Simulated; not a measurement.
This concerns the strain energy of GaAs, cell A over cell B. The value is E(A) − E(B), in meV per atom.

A: GaAs (wurtzite, P6₃mc), 4 atoms in the cell, strained: lattice held at the given values; this is a cell whose start was taken from, or built on, an entry of a structure database, and that this text hasn't matched to a measured one, k-point mesh 9×9×5 on the run's own vectors.
```
CELL_PARAMETERS angstrom
      3.83385     0.00000     0.00000
     -1.91692     3.32021     0.00000
      0.00000     0.00000     6.71783
ATOMIC_POSITIONS crystal
  Ga 0.33333 0.66667 0.00478
  Ga 0.66667 0.33333 0.50478
  As 0.33333 0.66667 0.36922
  As 0.66667 0.33333 0.86922
```

B: GaAs (wurtzite, P6₃mc), 4 atoms in the cell, strained: lattice held at the given values; this is a cell whose start was taken from, or built on, an entry of a structure database, and that this text hasn't matched to a measured one, k-point mesh 9×9×5 on the run's own vectors.
```yaml
crystal:
  lattice:
    - [3.99359, 0.00000, 0.00000]
    - [-1.99679, 3.45855, 0.00000]
    - [0.00000, 0.00000, 6.58611]
  atoms:
    - { symbol: Ga, position: [0.33333, 0.66667, 0.00007] }
    - { symbol: Ga, position: [0.66667, 0.33333, 0.50007] }
    - { symbol: As, position: [0.33333, 0.66667, 0.37393] }
    - { symbol: As, position: [0.66667, 0.33333, 0.87393] }
```

All numbers come from an electronic-structure code, plane waves with PAW, its PAW set soft_1, cutoff 420 eV, 500 eV for r2SCAN. The structures are at rest with PBE, within the held lattices; other levels are single points on them. HSE06 runs on coarser k-point meshes, mended by the PBE difference between the two meshes. Neutral cells; Fermi-Dirac smearing of at most 0.05 eV in the solids, energies taken to zero width. The lattices are those relaxed with PBE or held as stated, so at other levels the solids can be strained, which adds to the spread. A dispersion term (D3(BJ), or D4 for r2SCAN) was computed beside these levels and is taken off wherever the name lacks it. Space groups of crystals are read within 0.01 Å. Nuclei at rest; no vibrational terms.

Estimate the value that HSE06 returns for this input.

50 meV/atom for A less B, so GaAs (wurtzite, P6₃mc) (B) lies lower.

How does the value move with the functional?


```tsv
Functional	value (meV/atom)	less HSE06
PBE	66	16
r2SCAN	44	-6
```

The levels shown span 22 meV/atom, from r2SCAN (44) to PBE (66).
